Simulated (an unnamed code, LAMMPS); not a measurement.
# Σ99 (557) [1-10] symmetric tilt, annealed from start 1, in Si (diamond structure)

Cell 38.48 × 15.47 × 26.52 Å, Si768, 768 atoms. Prepared with modified Tersoff potential of Kumagai et al. (Si.tersoff.mod) (LAMMPS): 40 ps at 1250 K, cooling over 40 ps and minimisation with the cell free along the normal, at the potential's lattice parameter; then scaled to the PBE one. 

Calculation: PBE, support functions at accuracy medium on the grid of 420 eV (PAW; the unnamed code).

Basis: localised support functions (accuracy medium) on a full density matrix. k-points: zone centre alone; occupations: Fermi-Dirac, 0.020 eV; spin polarisation not allowed. No spin-orbit coupling.

- energy over the perfect crystal(s), per atom: 65 meV/atom
- boundary energy (mean of two; the reference samples k-space alike but not identically): 0.67 J/m²
- Kohn-Sham gap of the cell on its k-mesh: 0.73 eV
- weight of the highest filled level on the atoms near the boundaries: 0.35
- weight of the lowest empty level on the atoms near the boundaries: 0.47
- coordination (neighbours within 2.819 Å): 100.0 % 4-fold
- Si-Si bonds, mean ± spread: 2.374 ± 0.039 Å
- bond angles, mean ± spread: 109.4° ± 5.9°
- pressure: -0.06 GPa
- cost of the final run: roughly 40 core-minutes, 13 SCF iterations, 16 GiB
